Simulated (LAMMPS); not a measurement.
LAMMPS 22 Jul 2025, classical MD, Vashishta (InP.vashishta): InP, 5832 atoms.

| Property | Result |
|---|---|
| task | MD, nve |
| potential | Vashishta, InP.vashishta |
| copies of the repeat unit | 9×9×9 |
| shape (slab and sphere leave vacuum in the box) | bulk |
| steps | 2000 |
| timestep | 1 fs |
| thermo | 50 |
| newton | on (default) |
| atom_modify sort (bins of 2 Å where set) | 1000 (default) |
| comm_style | brick (default) |
| box | 52.8 × 52.8 × 52.8 Å |
| start | generated zinc blende lattice, warmed in an untimed run |

All runs start from one configuration, warmed at this fixed volume for 1000 steps under a thermostat at 600 K. The run at a skin of 2 Å has a mean temperature of 601 K and a mean pressure of 1.6 GPa.

Single runs; times are not shown.

With neigh_modify every 1 delay 0 check yes, skins of 0.1, 0.3, 0.5, 1, 1.5, 2, 3 Å were run. Further schedules:
- skin 1 Å, every 10 delay 0 check yes
- skin 0.3 Å, every 1 delay 10 check yes
- skin 1 Å, every 20 delay 0 check no
- skin 0.3 Å, every 20 delay 0 check no
- skin 0.3 Å, every 10 delay 0 check yes
- skin 2 Å, every 20 delay 0 check no
- skin 2 Å, every 100 delay 0 check no

A schedule rebuilds too seldom if it shows a dangerous build, rebuilds less often than the check at every step does at that skin, or fails.

Problem. How often does the distance check rebuild the lists at each skin, and which schedules rebuild too seldom?

Solution. With the check at every step the rebuilds are 646 at 0.1 Å, 225 at 0.3 Å, 135 at 0.5 Å, 61 at 1 Å, 21 at 1.5 Å, 0 at 2 Å, 0 at 3 Å. Too seldom: skin 1 Å, every 10 delay 0 check yes; skin 0.3 Å, every 1 delay 10 check yes; skin 0.3 Å, every 20 delay 0 check no; skin 0.3 Å, every 10 delay 0 check yes.

| setting | rebuilds | dangerous builds | list entries an atom | change of the total energy (meV/atom) |
|---|---|---|---|---|
| skin 0.1 Å, every 1 delay 0 check yes | 646 | — | 33.7 | under 0.001 |
| skin 0.3 Å, every 1 delay 0 check yes | 225 | — | 36.9 | under 0.001 |
| skin 0.5 Å, every 1 delay 0 check yes | 135 | — | 43.0 | under 0.001 |
| skin 1 Å, every 1 delay 0 check yes | 61 | — | 48.9 | under 0.001 |
| skin 1.5 Å, every 1 delay 0 check yes | 21 | — | 72.9 | under 0.001 |
| skin 2 Å, every 1 delay 0 check yes | 0 | — | 86.1 | under 0.001 |
| skin 3 Å, every 1 delay 0 check yes | 0 | — | 122 | under 0.001 |
| skin 1 Å, every 10 delay 0 check yes | 53 | 0 | 48.9 | under 0.001 |
| skin 0.3 Å, every 1 delay 10 check yes | 200 | 200 | 36.9 | under 0.001 |
| skin 1 Å, every 20 delay 0 check no | 100 | not counted | 48.8 | under 0.001 |
| skin 0.3 Å, every 20 delay 0 check no | 100 | not counted | 36.9 | under 0.001 |
| skin 0.3 Å, every 10 delay 0 check yes | 200 | 200 | 36.9 | under 0.001 |
| skin 2 Å, every 20 delay 0 check no | 100 | not counted | 86.1 | under 0.001 |
| skin 2 Å, every 100 delay 0 check no | 20 | not counted | 86.1 | under 0.001 |

Where the energy changes as in the checked runs, the late rebuilds cost nothing that shows in this run. List entries are as LAMMPS prints them (Ave neighs/atom).
